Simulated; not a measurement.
Here is the system:

```yaml
crystal:
  lattice:
    - [0.03454, 2.94574, 2.86992]
    - [2.94574, 0.03454, 2.86992]
    - [2.98028, 2.98028, 0.00000]
  atoms:
    - { symbol: In, position: [0.00217, 0.00217, 0.99783] }
    - { symbol: P, position: [0.24783, 0.24783, 0.25217] }
```

Calculation: r2SCAN with spin-orbit coupling, rigid bands (plane waves, PAW). Condition of this run: biaxial stress in (110) of 2 GPa (compression positive) (the target of the relaxation). Cell: cell and atoms relaxed with PBEsol, then loaded as said.

**Question.** Predict the electron conductivity mass (n e² τ/σ) at 300 K, by direction if it differs.

**Answer.** 0.097 (x), 0.097 (y), 0.093 (z) mₑ.

**Question.** Predict the hole conductivity mass (n e² τ/σ) at 300 K, by direction if it differs.

**Answer.** 0.50 (x), 0.50 (y), 0.41 (z) mₑ. These are values along the cubic axes, which aren't the principal axes in the xy plane: holes are heavier along the normal to (110) than at right angles to it in that plane, and electrons are slightly lighter.

**Question.** And the band gap?

**Answer.** 1.12 eV at this level; semilocal functionals usually fall short of the measured gap.

Rigid bands, one relaxation time for all states, no polarons. Geometry: cell and atoms relaxed with PBEsol.

This is zinc-blende InP, the form stable at room temperature and pressure, under load: the strain lowers its space group from No. 216 to Imm2.
